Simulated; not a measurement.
CsPbBr3: stress against strain

CsPbBr3 (cubic perovskite, Pm-3m, 43.260 Å³/atom and stress up to 0.01 GPa in the relaxed cell) under an equal strain ε in the (001) plane with the normal axis free, as in a coherent film. PBE in a plane-wave DFT program (PAW, default set), 420 eV, 6×6×6 Γ-centred mesh, Fermi-Dirac smearing 0.05 eV; ions are relaxed, or left where forces stay under 0.02 eV/Å, within the symmetry of each cell. Against the start cell, which lies near the measured one, the relaxed cell differs by 6.9 % in volume; the values below rest on it. Stress is positive for a compressed cell.

Here s stands for strain and y for stress xx.

| strain (%) | stress xx (GPa) |
|---|---|
| -1.20 | 0.61 |
| -0.60 | 0.29 |
| 0.00 | 0.00 |
| 0.60 | -0.27 |
| 1.20 | -0.52 |
| 3.00 | ? |

Question: Using a straight line, estimate the missing y at s = 3.00 from the other rows, showing the fit.

Answer: Means: s 0, y 0.022. About the means, the sum of products is -1.6920 and the sum of squares of s is 3.6000; the slope is their ratio. Least squares gives y = 0.022 - 0.4700·s. Residuals (row less fit): 0.024, -0.014, -0.022, -0.010, 0.022; standard error 0.025 (degrees of freedom: 3). The slope gives the biaxial elastic modulus of this plane = 47 ± 1 GPa (± standard error of the fit, which holds the terms cut off). At the withheld row, y = 0.022 - 0.4700 × 3.0 = -1.388 GPa. The calculation gives -1.16 GPa, 0.228 GPa above the prediction (12.9 % of the range of y in the table). The row lies outside the fitted rows, so this is an extrapolation. From the scatter of the fitted rows alone, a prediction at this place has a standard error of 0.048 GPa, so the miss is 4.8 times that.

A polynomial of degree 2 through the 10 other runs of the series gives -1.14 there, so most of the miss is curvature that the fit leaves out. The primitive cell can neither tilt nor turn polar against its symmetry, as such crystals can under strain. Spin-orbit coupling is left out, which can shift these values for the heavy elements here. CsPbBr3 is here the ideal cubic form; the compound distorts at low or room temperature. Rows are the converged runs of the series near zero and its far end; series whose fitted rows scatter by over a few per cent of the range, as at a crossing or softening among them, aren't shown in this form, nor equations of state whose B0' disagrees with the runs' pressures. Most that stay on the fit to the last digits aren't either.
